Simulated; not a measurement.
Consider this model of liquid or glassy (it is in mid-quench) Hf18O36Ag. The frame is taken from the quench, at a set temperature of 2392 K (mean kinetic temperature of the ramp that ends there 2387 K), run with the CHGNet potential and a short-range wall. O atoms were pushed apart under 1.9 Å during the dynamics, to hinder bonds among them. The volume is set by the preparation, not predicted. It is a model cell: composition and starting density were chosen by hand, and all elements were melted together. Levels lie close to the Fermi energy in this frame, and no moments were tried. The stretch lasted under a few ps.

```
AgHf18O36
1.0
    8.94653     0.00000     0.00000
    0.00000     8.94653     0.00000
    0.00000     0.00000     8.94653
Hf O Ag
18 36 1
Direct
  0.04900   0.49748   0.60813
  0.20559   0.95797   0.52852
  0.96620   0.17297   0.86047
  0.72908   0.87353   0.11682
  0.85563   0.90966   0.55492
  0.16072   0.34480   0.28656
  0.77745   0.27968   0.55999
  0.47552   0.13407   0.32083
  0.92555   0.56810   0.07295
  0.26420   0.78618   0.89030
  0.64403   0.68165   0.74753
  0.72990   0.57564   0.37176
  0.58405   0.47303   0.03769
  0.53468   0.06059   0.78759
  0.27347   0.36950   0.93856
  0.79317   0.20065   0.20160
  0.43225   0.41063   0.57115
  0.32959   0.69942   0.24935
  0.65962   0.04008   0.25303
  0.95832   0.77852   0.01313
  0.21539   0.40832   0.72294
  0.80340   0.10216   0.45852
  0.96424   0.31008   0.67751
  0.22839   0.45098   0.45615
  0.84499   0.67362   0.60449
  0.44533   0.18000   0.60734
  0.34140   0.54625   0.04589
  0.35687   0.83217   0.07234
  0.37728   0.28088   0.19612
  0.03516   0.00459   0.67244
  0.63573   0.89739   0.62428
  0.64594   0.49085   0.59877
  0.48623   0.58426   0.39202
  0.39577   0.91340   0.35389
  0.47037   0.40013   0.86059
  0.10180   0.58444   0.23913
  0.24883   0.15172   0.41839
  0.18549   0.14704   0.95603
  0.63594   0.25496   0.03077
  0.76530   0.15011   0.75714
  0.42848   0.70893   0.76215
  0.77518   0.44558   0.18084
  0.01853   0.39732   0.94476
  0.10269   0.69914   0.71132
  0.07806   0.88249   0.38140
  0.73543   0.55715   0.90425
  0.65573   0.67883   0.13413
  0.61700   0.89068   0.92500
  0.80601   0.79898   0.35222
  0.61286   0.33594   0.39492
  0.93800   0.42335   0.41688
  0.31238   0.94837   0.74193
  0.99348   0.22274   0.25297
  0.87525   0.06232   0.04499
  0.12976   0.99331   0.17186
```

All values below come from PBE, scalar-relativistic without spin-orbit coupling (plane waves to 420 eV, PAW). Sampling: the zone centre alone; Fermi-Dirac width 0.1 eV; no spin polarisation, though the count of electrons is odd. One k-point is coarse where levels lie close to the Fermi energy, as here: forces can move by some tenths of an eV/Å on a denser mesh.

Question: What static pressure (without the ions' kinetic part) does the frame have on this sampling and cutoff?

Answer: 3.35 GPa

Question: List the forces that the calculation returns.

Answer: 
```
atom     Fx     Fy     Fz
----  -----  -----  -----
Hf1    1.53   4.38   0.22
Hf2    2.28   1.66   0.67
Hf3    2.56  -0.84   0.36
Hf4    3.44   1.45  -0.82
Hf5    0.65  -2.44  -0.94
Hf6    1.18  -0.76  -0.68
Hf7   -0.45   1.50   2.00
Hf8   -3.74  -0.10   2.95
Hf9    3.44   1.12  -2.27
Hf10  -2.21  -0.89  -5.72
Hf11   0.63   1.70  -1.88
Hf12  -0.59   1.98   1.99
Hf13  -1.43  -1.50   0.62
Hf14   0.73  -1.47  -1.36
Hf15  -3.38  -2.93  -1.46
Hf16  -0.99   2.59  -1.42
Hf17  -1.75  -0.07   0.88
Hf18  -0.37   0.44   1.03
O19   -1.35  -2.30  -1.15
O20   -1.32  -0.68   0.87
O21    2.94  -0.44   0.86
O22    0.73  -0.49  -1.67
O23   -0.54  -0.19   0.36
O24    1.40   1.80   2.26
O25   -0.88   0.07  -0.26
O26    2.37   1.06   0.08
O27    0.30   2.38   2.53
O28    0.44   0.40   2.30
O29   -1.28   1.12  -1.56
O30   -1.64   0.83   0.35
O31    0.17   0.41   1.83
O32   -0.13   0.16   1.42
O33   -0.47   1.00  -1.27
O34   -0.39  -1.29   0.20
O35    1.49  -1.17  -3.23
O36    0.72  -0.31  -1.80
O37   -0.59   0.76  -0.41
O38   -0.28   0.91  -0.38
O39    0.64  -0.63   0.57
O40   -2.87  -0.50  -0.38
O41    0.53  -2.27   0.29
O42   -0.17  -0.67   1.22
O43   -0.38   0.54   1.43
O44    1.51  -0.50   0.79
O45   -1.13  -1.21   0.57
O46    1.22  -0.11  -0.34
O47   -1.35  -2.40   1.99
O48    0.00   0.62  -0.93
O49   -1.14  -1.21  -1.14
O50   -0.15  -2.49  -1.02
O51   -2.87   0.92   1.53
O52    1.87   1.02   1.50
O53    1.65  -1.06  -0.39
O54   -0.65   0.13  -0.43
Ag55   0.08  -0.03  -0.77
```
(forces in eV/Å)
